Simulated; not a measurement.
BN (F-43m), PBEsol, rigid bands: band gap 4.30 eV, N_c = 2.22e19 cm⁻³ and N_v = 8.77e19 cm⁻³ at 300 K, conductivity masses of 0.385 mₑ (electrons) and 0.692 mₑ (holes). Take k_BT = 0.02585 eV.

### Question
A film of it is 3 nm thick. Estimate the confinement energies in an infinite well.

### Answer
ħ²π²/(2m t²) = 0.376 eV·nm²/(m/mₑ × t²) gives 109 meV for electrons and 60.4 meV for holes, so the gap would widen to about 4.47 eV. Finite barriers and nonparabolic bands lower this, and with several valleys or bands the heaviest mass along the normal sets the lowest level, not this average.

### Question
What thermal injection velocity √(2k_BT/πm) limits a ballistic channel?

### Answer
8.67e6 cm/s for electrons and 6.47e6 cm/s for holes, a ratio of √(m_h/m_e) = 1.34, for dilute carriers.

### Question
Find the intrinsic carrier density and the intrinsic Fermi level.

### Answer
n_i = √(N_c N_v) exp(−E_g/2k_BT) = 4.41e19 × exp(−83.17) = 3.4e-17 cm⁻³. The level lies (k_BT/2) ln(N_v/N_c) = 18 meV from mid-gap (positive towards the conduction band). Each 0.1 eV added to the gap lowers n_i by a factor of 6.9.

Rigid, parabolic bands with the computed gap; masses take one relaxation time for all states. Spin-orbit coupling is left out.
